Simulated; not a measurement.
Start of a relaxation of monoclinic HfO2 with two Y and one O vacancy, 48 sites, prepared with a machine-learned potential:

```xyz
47
Lattice="10.3230 0.0000 0.0000 0.0000 10.4240 0.0000 -0.8983 0.0000 5.2765" Properties=species:S:1:pos:R:3 pbc="T T T"
Y      0.8920     2.3848     3.7893
Hf     0.7902     7.5842     3.6829
Hf     5.9282     2.3631     3.7418
Hf     5.8812     7.6536     3.7079
Hf     3.4865     2.8268     1.5646
Hf     3.4419     8.0442     1.5229
Y      8.6250     2.6848     1.4342
Hf     8.6327     8.0595     1.5818
Hf     3.0680     5.0303     4.1945
Hf     3.0045    10.2067     4.1749
Hf     8.0455     5.1730     4.2954
Hf     8.1548    10.1769     4.2007
Hf     1.2289     0.2128     1.0778
Hf     1.2735     5.4260     1.0383
Hf     6.3509     0.1973     1.0877
Hf     6.3824     5.4162     1.1548
O     -0.5340     0.9037     4.5377
O     -0.3877     6.0132     4.3302
O      4.7060     0.9102     4.4734
O      4.7723     6.1447     4.5250
O      4.7258     4.3318     0.8473
O      4.6634     9.5087     0.7872
O      9.9692     4.2373     0.5797
O      9.7998     9.5147     0.8250
O      4.2258     3.5201     3.4515
O      4.1973     8.7434     3.4069
O      9.3663     8.6712     3.4531
O      0.1270     1.6579     1.8759
O      0.0323     6.9026     1.7663
O      5.2662     1.7922     1.8132
O      5.1544     6.9183     1.8436
O      1.5671     3.9576     5.2182
O      1.4287     9.0727     5.1078
O      6.5157     3.9207     5.1642
O      6.5715     9.0381     5.1646
O      2.8525     1.2900     0.1776
O      2.7945     6.5794     0.1024
O      7.8755     1.2279     0.0369
O      7.9814     6.5361     0.1833
O      2.5131     1.2304     2.7534
O      2.3889     6.5179     2.7674
O      7.4735     1.2040     2.7883
O      7.4739     6.5562     2.7998
O      1.9349     4.0309     2.4926
O      1.8599     9.1415     2.4826
O      7.2757     4.0155     2.6872
O      7.0253     9.1478     2.5072
```

Computed with PBE (plane waves to 420 eV, PAW). Spin–orbit coupling is left out. Its k-point mesh 2×2×4, Fermi–Dirac width 0.01 eV.

Held fixed: nothing of the cell; free forces relaxed under 0.03 eV/Å.

What does it relax into, and how much energy is released?

The energy falls by 0.261 eV, and the end has space group P1.

```xyz
47
Lattice="10.4199 -0.0017 -0.0110 -0.0017 10.4789 -0.0266 -0.9124 -0.0133 5.3115" Properties=species:S:1:pos:R:3 pbc="T T T"
Y      0.9274     2.3586     3.8309
Hf     0.7933     7.6156     3.6940
Hf     5.9760     2.3511     3.7573
Hf     5.9272     7.6860     3.7109
Hf     3.5264     2.8530     1.5554
Hf     3.4639     8.0936     1.4985
Y      8.7006     2.7061     1.3914
Hf     8.7215     8.1078     1.5429
Hf     3.0934     5.0429     4.1895
Hf     3.0265    10.2415     4.1733
Hf     8.1085     5.1953     4.3059
Hf     8.2447    10.2308     4.1774
Hf     1.2113     0.2447     1.1220
Hf     1.2801     5.4406     1.0281
Hf     6.4099     0.1959     1.0963
Hf     6.4383     5.4578     1.1408
O     -0.5627     0.9448     4.6196
O     -0.4111     6.0403     4.3501
O      4.7138     0.9217     4.5209
O      4.7885     6.1868     4.5554
O      4.8047     4.3191     0.8066
O      4.7242     9.5353     0.7470
O     10.0801     4.2248     0.5193
O      9.9121     9.5448     0.7688
O      4.2957     3.5567     3.4303
O      4.2511     8.7987     3.3790
O      9.4785     8.7361     3.4140
O      0.0609     1.6499     1.9615
O      0.0150     6.9121     1.7707
O      5.2696     1.7475     1.8489
O      5.1741     6.9306     1.8504
O      1.5890     3.9586     5.2402
O      1.4375     9.1065     5.1297
O      6.5716     3.9285     5.1643
O      6.6437     9.0816     5.1567
O      2.8744     1.2935     0.1901
O      2.8126     6.6064     0.0763
O      7.9428     1.2382     0.0181
O      8.0503     6.5763     0.1541
O      2.5123     1.2228     2.7651
O      2.4015     6.5337     2.7550
O      7.5407     1.2120     2.7813
O      7.5256     6.5814     2.7851
O      1.9436     4.0243     2.5032
O      1.8700     9.1791     2.4853
O      7.4086     4.0213     2.6834
O      7.0980     9.1917     2.4872
```
